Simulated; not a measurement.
A thermal frame of free sheet of monolayer 1H WS2, cell W16S32, with vacuum along z. Method: PBE (plane waves, PAW).

```yaml
plane_wave_cutoff: 420 eV
k-points: Γ only
spin: not polarised; no spin-orbit coupling
```

A check of the k-sampling: on the last frame of the same run a denser mesh moved the PBE forces by 0.030 eV/Å rms and the free energy by 18 meV/atom.

```xyz
48
Lattice="12.7496 0.0000 0.0000 -6.3748 11.0415 0.0000 0.0000 0.0000 16.1423" Properties=species:S:1:pos:R:3:forces:R:3 pbc="T T T"
S     1.5339    0.8507    9.7318  -0.056   0.117   0.020
S     1.5242    0.8110    6.6354  -0.185  -0.287  -0.403
W    -0.0650    1.7623    8.1454   0.185   0.560   0.909
S     0.0085    3.7024    9.7262   0.109  -1.021  -0.025
S    -0.0259    3.5435    6.5528  -0.115   0.572   0.098
W    -1.5700    4.4981    8.1751  -1.269   0.746  -0.973
S    -1.6300    6.3501    9.7268  -0.276   0.209  -0.108
S    -1.5831    6.3998    6.5834  -0.517  -0.309   0.299
W    -3.2415    7.2786    8.1436   0.239   0.190   0.487
S    -3.2372    9.1420    9.7624   0.171  -0.467  -0.221
S    -3.3181    9.1609    6.5561   0.638  -0.464   0.703
W    -4.8337   10.0004    8.2308  -0.197   0.896  -0.788
S     4.7149    0.8955    9.6751  -0.316   0.028   0.041
S     4.6823    0.8278    6.4459  -0.281   0.196   1.053
W     3.0990    1.7845    8.1165   0.559   0.083   0.294
S     3.0815    3.6723    9.7082   0.598  -0.310  -0.594
S     3.1025    3.6351    6.5525   0.387  -0.111  -0.058
W     1.5359    4.5780    8.0915  -0.013  -0.093   0.634
S     1.4992    6.4803    9.6313   0.832  -0.634   0.896
S     1.5030    6.4088    6.5694   0.156   0.647  -0.211
W    -0.0763    7.3696    8.1772  -0.234  -0.656  -0.798
S    -0.1584    9.1272    9.7933   0.762   0.813  -0.488
S    -0.0267    9.2128    6.6662  -0.525  -0.357  -0.908
W    -1.6844   10.0904    8.1508  -0.195  -0.269  -0.255
S     7.7998    0.9421    9.6543   0.603  -0.644   0.574
S     7.8965    0.8050    6.5515   0.078   0.622   0.047
W     6.2571    1.7671    8.0606   0.390   0.165  -1.004
S     6.3699    3.5347    9.6215  -0.700   0.463   0.954
S     6.2990    3.6905    6.5113   0.929  -0.906   0.277
W     4.7726    4.5017    8.1023  -1.395   0.894   0.604
S     4.7563    6.3469    9.7102  -0.469   0.162  -0.842
S     4.7945    6.3482    6.5156  -0.754   0.402   0.655
W     3.1095    7.3889    8.1134   1.272  -1.011   0.058
S     3.1613    9.2261    9.7322  -0.086  -0.488  -0.150
S     3.1265    9.2373    6.5744   0.165  -0.421  -0.113
W     1.5492   10.0882    8.1745  -0.620   0.107   0.800
S    11.0424    0.9519    9.7277   0.554  -0.856   0.018
S    11.0847    0.8607    6.5971   0.108   0.274  -0.456
W     9.4863    1.7909    8.1505  -0.265  -0.216  -0.817
S     9.5167    3.5666    9.7307   0.685   0.417   0.466
S     9.5420    3.6153    6.5743   0.227  -0.056   0.284
W     7.9852    4.4918    8.1980  -0.965   0.262  -1.250
S     7.8565    6.3696    9.7447   0.989  -0.305  -0.113
S     7.9754    6.2463    6.6160  -0.036   0.899  -0.491
W     6.3640    7.2398    8.1161  -0.704   0.184   0.314
S     6.2937    9.0515    9.7236  -0.058   0.380  -0.042
S     6.3927    9.1027    6.6134  -0.575   0.220  -0.200
W     4.7357   10.1030    8.1347   0.169  -0.628   0.821
```

Task: At which temperature was this frame sampled?
A) 100 K
B) 300 K
C) 60 K

Result: B, 300 K. The rms force component is 0.56 eV/Å.
